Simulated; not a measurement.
## GaN: biaxial strain +2.50 %, plane normal [001], relaxed out of plane

Consider GaN in the zinc blende structure (space group F-43m, No. 216; a = 4.498 Å). Axes: x, y, z lie along the cube axes.

It is then changed as follows: tensile biaxial strain of 2.50 % in the plane normal to [001], as in epitaxy on a mismatched substrate; the out-of-plane cell vector and the atoms relax.

Calculations: PBEsol (PAW, no SOC). Settings: 13×13×13 k-points, 0.05 eV Fermi–Dirac smearing.

The volume per atom increases by 0.24 Å³, from 11.38 Å³ to 11.62 Å³ and the space group becomes I-4m2 (No. 119) (base: F-43m (No. 216)). The shortest interatomic distance rises by 0.015 Å (1.948 Å → 1.963 Å) and the energy grows by 11 meV/atom. The pressure (mean of the normal stresses, compression positive) goes from zero to -3.94 GPa and the band gap falls by 0.29 eV, from 1.70 eV to 1.41 eV. The gap character is still direct at Γ and the electron mass changes from 0.15 mₑ (at Γ) to 0.13 mₑ out of plane, 0.15 mₑ in plane (at Γ). The hole mass amounts to 0.14 mₑ out of plane, 0.85 mₑ in plane (at Γ) and the valence-band top at Γ (three highest levels, from the VBM) changes from 0.00, 0.00, 0.00 eV to 0.00, -0.22, -0.22 eV. The valley order (the lowest conduction-band minima on the path, energy above the VBM, named in the base's zone) becomes Γ 1.41 eV; X along [001] 2.87 eV (base: Γ 1.70 eV) and the out-of-plane strain is -2.81 %. The ratio −ε⊥/ε∥ amounts to 1.12 and the mean in-plane stress (compression positive) is -5.9 GPa.

Final structure (turned so that z lies along the plane normal):

```yaml
crystal:
  lattice:
    - [3.26014, 0.00000, 0.00000]
    - [0.00000, 3.26014, 0.00000]
    - [1.63007, -1.63007, 2.18578]
  atoms:
    - { symbol: Ga, position: [0.00000, 0.00000, 0.00000] }
    - { symbol: N, position: [0.75000, 0.75000, 0.50000] }
```

Masses are band curvatures over ±0.01 Å⁻¹ around the edge. No phonon test of stability was made. This is not the structure that GaN has at room temperature and ambient pressure. Labels are those of the standard path for the cell's own space group.
